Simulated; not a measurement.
Start from KF in the rock salt structure (space group Fm-3m, No. 225; a = 5.421 Å).

(Cell as relaxed with PBE.)

Levels (PAW): PBE (420 eV, spin-orbit coupling left out); r2SCAN (500 eV, no SOC).

Each level relaxes its own structure.

| base | PBE | r2SCAN |
|---|---|---|
| volume per atom | 19.91 Å³ | 18.80 Å³ |
| lattice parameter a | 5.421 Å | 5.318 Å |
| band gap | 5.96 eV | 6.91 eV |

Modification: hydrostatic tension (pressure −1 GPa).

| quantity | PBE | r2SCAN |
|---|---|---|
| mean gap deformation potential ΔEg/Δln V | -4.9 eV | ___ |
| gap character | direct at Γ | ___ |
| electron mass | 0.56 mₑ (at Γ) | ___ |

Problem. Given the PBE results, estimate those of r2SCAN.

Solution. 
- mean gap deformation potential ΔEg/Δln V, r2SCAN: -5.3 eV
- gap character, r2SCAN: direct at Γ
- electron mass, r2SCAN: 0.55 mₑ (at Γ)

PBE's mean gap deformation potential ΔEg/Δln V lies 0.47 eV above r2SCAN's; the two agree on the gap character. Neither level is exact; r2SCAN is the comparison here, not a measurement.

Load acts through the strain it causes; cell and atoms are relaxed under it. Effective masses come from finite differences of ±0.01 Å⁻¹. No phonon test of stability was made.
